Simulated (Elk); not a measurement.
## Several settings converged on Ca (Fm-3m, 1 atom in the cell)

```
Ca
1.0
    0.00000     2.79837     2.79837
    2.79837     0.00000     2.79837
    2.79837     2.79837     0.00000
Ca
1
Direct
  0.00000   0.00000   0.00000
```

Base method: PBEsol, all-electron FP-LAPW, Elk's shipped species files, LAPW+lo basis in Elk.

Base settings: xctype = 22; rgkmax = 8; stype = 3; swidth = 0.00367493 Ha; ngridk = 5 5 5; gmaxvr = 16 1/bohr; nxoapwlo = 1.

**The k-point mesh at a smearing width of 0.02 eV**

In this ladder: swidth = 0.000734986 Ha.

Only quantities that move along the ladder and can be compared are tabulated.

| ngridk | free energy less the last step's (meV/atom) |
|---|---|
| 4 4 4 | -65.58 |
| 5 5 5 | 5.11 |
| 6 6 6 | 27.90 |
| 9 9 9 | 2.14 |
| 11 11 11 | -0.33 |
| 14 14 14 | -0.38 |
| 20 20 20 | 0.03 |
| 24 24 24 | 0.00 |

Coarsest ngridk that holds the free energy within 0.5 meV/atom of the last step, with all finer ones: 11 11 11; the step before is off by 2.1 meV/atom.

**The width of Fermi-Dirac smearing**

In this ladder: ngridk = 8 8 8.

Narrow widths need finer meshes than wide ones, so the last steps can hold mesh noise.

Only quantities that move along the ladder and can be compared are tabulated; pressure and forces are left out, as mesh noise rules them at narrow widths.

| swidth | free energy less the last step's (meV/atom) | energy extrapolated to zero width less the last step's (meV/atom) |
|---|---|---|
| 0.0367493 Ha | -1765.44 | -203.14 |
| 0.0183747 Ha | -475.14 | -14.54 |
| 0.0110248 Ha | -161.19 | 2.20 |
| 0.00734986 Ha | -59.92 | 1.83 |
| 0.00367493 Ha | 0.00 | 0.00 |

Widest swidth that holds the free energy within 5 meV/atom: not settled: the last two steps still differ by 60 meV/atom, over half the tolerance, so the ladder does not show it.

Widest swidth that holds the energy extrapolated to zero width within 2 meV/atom: not settled: the last two steps still differ by 1.8 meV/atom, over half the tolerance, so the ladder does not show it.

The extrapolation to zero width removes most of the smearing's effect on the energy.

On the base run: the starting cell has typed, rounded lattice constants, without a prior relaxation at this level. Its lattice was rescaled by up to half a per cent. Values depend on the basis (sphere radii, cutoffs, local orbitals), which need not be converged.

Left out of this page: 2 runs of the series outside the window shown, repeating another row's setting, or not comparable.
